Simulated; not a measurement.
Terminations of the (111) surface of fcc Ni, ferromagnetic, measured from the surface 'clean 1x1'. Atoms come from or go to: Au: fcc Au, Cu: fcc Cu, Fe: bcc Fe, ferromagnetic, Ga: alpha gallium, I: ½ I2(g), Mn: fcc-type Mn, layered antiferromagnet, Ni: fcc Ni, ferromagnetic, Si: silicon, V: bcc V, Zn: hcp Zn. ΔE is the energy of forming the row's surface from that one (negative: more stable at these reservoirs); the vacuum level's shift is aligned on the shared bottom. No zero-point or thermal terms. These are constructed structures in small cells; real faces may alloy, dewet or reconstruct in larger ones, and not all known structures of the face are among them. Slabs of about 10 Å with all that they carry, Fermi-Dirac smearing of 0.1 eV. Bottom of the slabs: a bare face, its two planes held. Relaxed from the named starts with such symmetry as they have, on meshes of like density; energies extrapolated to zero smearing; no spin-orbit coupling, no U. Spin-polarised runs, if any, are marked in brackets, and their order is one that fits the cell; the others ran without spin. Where a second, spin-polarised start was run, the lower counts. A dash marks a value that is undefined for that row (no clear gap, or no work function of a gapped slab) or was not read reliably on its mesh.

The numbers are results of PBE (plane waves to 420 eV, PAW), not measurements.

```csv
surface,atoms added per 1x1,ΔE per 1x1 (eV),shift of the vacuum level (eV),work function (eV)
"a layer of Zn in place of the second plane [spin, 2.1 μB a cell]","-1 Ni, +1 Zn",-0.18,0.02,5.08
"a pseudomorphic layer of Ga in the host's stacking [spin, 3.4 μB a cell]",+1 Ga,-0.27,-1.08,3.98
"one row in 4 of the top plane missing [spin, 15.2 μB a cell]",-0.25 Ni,0.19,-0.37,4.70
"a layer of Cu in place of the third plane [spin, 3.0 μB a cell]","+1 Cu, -1 Ni",0.08,0.02,5.09
"a pseudomorphic layer of V in the host's stacking [spin, 3.3 μB a cell]",+1 V,0.36,0.31,5.38
"(√3x√3)R30° surface alloy, Mn on one Ni site of the top plane [spin, 14.3 μB a cell]","+0.333 Mn, -0.333 Ni",(withheld),-0.19,4.88
"a pseudomorphic layer of Fe in the other hollow [spin, 6.5 μB a cell]",+1 Fe,(withheld),-0.05,5.01
"(√3x√3)R30° layer of I, one a cell, on the site that continues the host's stacking [spin, 11.7 μB a cell]",+0.333 I,-0.58,-0.69,4.37
"a pseudomorphic layer of Zn in the host's stacking [spin, 3.6 μB a cell]",+1 Zn,-0.49,-0.54,4.52
"a layer of Au in place of the second plane [spin, 3.1 μB a cell]","+1 Au, -1 Ni",(withheld),0.29,5.35
"a pseudomorphic layer of Mn in the other hollow [spin, 5.3 μB a cell]",+1 Mn,0.50,0.00,5.07
"a pseudomorphic layer of Si in the other hollow [spin, 3.3 μB a cell]",+1 Si,(withheld),-0.63,4.44
```

Task: Complete the blanks.

Result: 
- (√3x√3)R30° surface alloy, Mn on one Ni site of the top plane [spin, 14.3 μB a cell], ΔE per 1x1 (eV): -0.09
- a pseudomorphic layer of Fe in the other hollow [spin, 6.5 μB a cell], ΔE per 1x1 (eV): 0.17
- a layer of Au in place of the second plane [spin, 3.1 μB a cell], ΔE per 1x1 (eV): 1.49
- a pseudomorphic layer of Si in the other hollow [spin, 3.3 μB a cell], ΔE per 1x1 (eV): -0.40
